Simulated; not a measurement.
Consider CrAgS2 (space group R3m, No. 160; a = 3.4755 Å, c = 19.9963 Å (hexagonal axes); ferromagnetic).

Computed with PBEsol (plane waves to 420 eV, PAW, without spin-orbit coupling).

Base values:

The lattice parameter a comes out as 6.568 bohr.

Perturbation: spin polarisation is switched off and the cell is relaxed again.

### Question
What happens to the energy relative to the base and lattice parameter a?

### Answer
The energy grows by 0.13 eV/atom (to 0.01 eV only: unlike meshes or grids); the lattice parameter a shrinks by 0.7694 bohr (6.568 bohr → 5.798 bohr).

The magnetic state is the one reached from the starting moments; the real material's order can differ, and small cells can't hold many antiferromagnetic ones. Whether these cells are dynamically stable was not tested. Spin-polarised in the final run: base; the other runs are not.

The program is a quantum-chemistry and plane-wave code.
